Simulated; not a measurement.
**Ge2Sb2Te5 under a change: biaxial strain −1.51 %, plane normal [001], relaxed out of plane**

The parent structure is Ge2Sb2Te5 (space group P-3m1, No. 164; a = 4.2933 Å, c = 17.6342 Å). Axes: x lies along a and z along c of the hexagonal cell.

One thing is altered: biaxial strain −1.51 %, plane normal [001], relaxed out of plane (Cartesian); in-plane vectors clamped, the third vector and the atoms free.

Computed with PBE (PAW, no SOC). k-mesh 9×9×2 (Γ-centred); smearing 0.05 eV (Fermi–Dirac).

```json
[
 {"quantity": "volume per atom", "base": "31.28 Å³", "changed": "30.88 Å³", "shift": "-0.40 Å³"},
 {"quantity": "space group", "base": "P-3m1 (No. 164)", "changed": "P-3m1 (No. 164)", "shift": "–"},
 {"quantity": "shortest interatomic distance", "base": "3.000 Å", "changed": "2.981 Å", "shift": "-0.0195 Å"},
 {"quantity": "pressure (mean of the normal stresses, compression positive)", "base": "0.00 GPa", "changed": "0.80 GPa", "shift": "+0.794 GPa"},
 {"quantity": "band gap", "base": "0.53 eV", "changed": "0.54 eV", "shift": "+0.01 eV"},
 {"quantity": "smallest direct gap", "base": "0.58 eV", "changed": "0.63 eV", "shift": "+0.05 eV"},
 {"quantity": "width of the top valence band", "base": "0.83 eV", "changed": "0.99 eV", "shift": "+0.16 eV"},
 {"quantity": "hole mass", "base": "0.52 mₑ along c, 0.12 mₑ across (at Γ)", "changed": "0.42 mₑ out of plane, 0.15 mₑ in plane (at Γ)", "shift": "–"},
 {"quantity": "valence-band top at Γ (three highest levels, from the VBM)", "base": "0.00, -0.58, -0.85 eV", "changed": "0.00, -0.65, -0.82 eV", "shift": "–"},
 {"quantity": "out-of-plane strain", "base": "–", "changed": "+1.79 %", "shift": "–"},
 {"quantity": "ratio −ε⊥/ε∥", "base": "–", "changed": "1.18", "shift": "–"},
 {"quantity": "mean in-plane stress (compression positive)", "base": "–", "changed": "+1.2 GPa", "shift": "–"}
]
```

Final structure (turned so that z lies along the plane normal):

```
CELL_PARAMETERS angstrom
      4.22845     0.00000     0.00000
      2.11422     3.66194     0.00000
      0.00000     0.00000    17.94908
ATOMIC_POSITIONS crystal
  Te 0.00000 0.00000 0.00000
  Ge 0.66667 0.66667 0.09759
  Ge 0.33333 0.33333 0.90241
  Te 0.33333 0.33333 0.19286
  Te 0.66667 0.66667 0.80714
  Sb 0.00000 0.00000 0.30768
  Sb 0.00000 0.00000 0.69232
  Te 0.66667 0.66667 0.40441
  Te 0.33333 0.33333 0.59559
```

Cost of the whole job for the changed cell (relaxation, final SCF and bands): roughly 4 core-minutes.

The crystal is layered, with a van der Waals gap between neighbouring Te layers. PBE was run without a dispersion correction, so c and the out-of-plane strain can be off. Spin-orbit coupling, missing from the scalar runs, can matter with Sb and Te. Masses are band curvatures over ±0.01 Å⁻¹ around the edge. No phonon test of stability was made.
